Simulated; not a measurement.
# Convergence series on Cs3Al2F9 (P6_3/mmc, 28 atoms in the cell)

```
CELL_PARAMETERS angstrom
      6.33730     0.00000     0.00000
     -3.16865     5.48826     0.00000
      0.00000     0.00000    14.91654
ATOMIC_POSITIONS crystal
  Cs 0.33333 0.66667 0.75000
  Cs 0.66667 0.33333 0.25000
  Cs 0.33333 0.66667 0.42670
  Cs 0.66667 0.33333 0.92670
  Cs 0.33333 0.66667 0.07330
  Cs 0.66667 0.33333 0.57330
  Al 0.00000 0.00000 0.16530
  Al 0.00000 0.00000 0.66530
  Al 0.00000 0.00000 0.33470
  Al 0.00000 0.00000 0.83470
  F  0.14050 0.28100 0.25000
  F  0.85950 0.14050 0.75000
  F  0.71900 0.85950 0.25000
  F  0.85950 0.71900 0.75000
  F  0.14050 0.85950 0.25000
  F  0.28100 0.14050 0.75000
  F  0.26500 0.13250 0.09580
  F  0.13250 0.26500 0.59580
  F  0.86750 0.13250 0.09580
  F  0.73500 0.86750 0.59580
  F  0.86750 0.73500 0.09580
  F  0.13250 0.86750 0.59580
  F  0.86750 0.73500 0.40420
  F  0.73500 0.86750 0.90420
  F  0.86750 0.13250 0.40420
  F  0.13250 0.26500 0.90420
  F  0.26500 0.13250 0.40420
  F  0.13250 0.86750 0.90420
```

Computed with r2SCAN, default PAW files made with PBE (plane waves).

The starting cell comes from a database of published, mostly measured structures (it also holds non-ambient and calculated ones), without a prior relaxation at this level. Its lattice was rescaled by a random factor within 2.5 % of one. In the base run, with a pressure of about -4 GPa the cell is away from its equilibrium volume at this level. In the base run, forces exceed 1 eV/Å. The program's pressure includes its estimate of the finite-basis (Pulay) stress.

Held fixed: basis.ecutwfc = 500 eV; hamiltonian.xc = r2scan; hamiltonian.pseudopotentials = {kind: paw} (the program's default PAW files); scf.occupations.method = cold; scf.occupations.width = 0.1 eV.

ΔF is the free energy per atom less that of the last row (10 10 4).

The series runs over kpoints.mp_grid.grid = 1 1 1; 2 2 1; 3 3 1; 3 3 2; 4 4 2; 5 5 2; 6 6 3; 7 7 3; 8 8 3; 10 10 4.

**Question.** From which setting on does the energy stay within 1 meV/atom of the last one?

**Answer.** From kpoints.mp_grid.grid = 2 2 1 on; the one before it is off by 99 meV/atom.

**Question.** From which setting on does the pressure stay within 0.2 GPa of the last one?

**Answer.** From kpoints.mp_grid.grid = 2 2 1 on; the one before it is off by 2.0 GPa. The value it settles on is -4.0 GPa at this level of theory and with the other settings as held.

| kpoints.mp_grid.grid | ΔF (meV/atom) | pressure (GPa) | largest force (eV/Å) | gap on the mesh (eV) | k-points |
|---|---|---|---|---|---|
| 1 1 1 | 99.0 | -2.08 | 4.359 | 6.667 | 1 |
| 2 2 1 | 0.48 | -4.01 | 4.311 | 6.722 | 2 |
| 3 3 1 | 0.01 | -4.03 | 4.310 | 6.676 | 3 |
| 3 3 2 | 0.00 | -4.03 | 4.310 | 6.674 | 6 |
| 4 4 2 | 0.00 | -4.03 | 4.310 | 6.689 | 8 |
| 5 5 2 | 0.00 | -4.03 | 4.310 | 6.684 | 10 |
| 6 6 3 | 0.00 | -4.03 | 4.310 | 6.674 | 14 |
| 7 7 3 | 0.00 | -4.03 | 4.310 | 6.679 | 16 |
| 8 8 3 | 0.00 | -4.03 | 4.310 | 6.678 | 20 |
| 10 10 4 | 0.00 | -4.03 | 4.310 | 6.676 | 42 |

Gaps are taken between levels on the mesh.

Left out of this page: 2 runs of the series stopped by limits of time or memory.

Keys are those of the program.
